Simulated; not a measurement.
# Pressure series in KI

Start from KI in the rock salt structure (space group Fm-3m, No. 225; a = 7.0915 Å).

Cell and atoms are relaxed at each pressure.

Level of theory: r2SCAN, no spin-orbit coupling.

Two rows of this table had their results exchanged by mistake.

| pressure | volume per atom (Å³) | shortest distance (Å) | band gap |
|---|---|---|---|
| pressure −1 GPa | 29.12 | 3.077 | 4.23 eV |
| pressure 3 GPa | 37.93 | 3.360 | 5.05 eV |
| pressure 7 GPa | 33.64 | 3.228 | 4.75 eV |
| pressure 15 GPa | 49.50 | 3.672 | 4.34 eV |
| pressure 30 GPa | 24.84 | 2.918 | 3.47 eV |
| pressure 50 GPa | 21.73 | 2.791 | 2.67 eV |
| pressure 75 GPa | 19.36 | 2.685 | 1.82 eV |
| pressure 100 GPa | 17.73 | 2.608 | 1.08 eV |

Task: Which two?

Result: The rows for pressure −1 GPa and pressure 15 GPa: the volume has to fall steadily with pressure, so 49.50 Å³ belongs to pressure −1 GPa and 29.12 Å³ to pressure 15 GPa.

Spin-orbit coupling, missing from the scalar runs, can matter with I. Load acts through the strain it causes; cell and atoms are relaxed under it. No phonon test of stability was made. All rows keep the rock salt structure, and no other phases were tried. Real KI changes to the CsCl structure already below 3 GPa, so the rows from there on describe a hypothetical compressed rock salt phase.
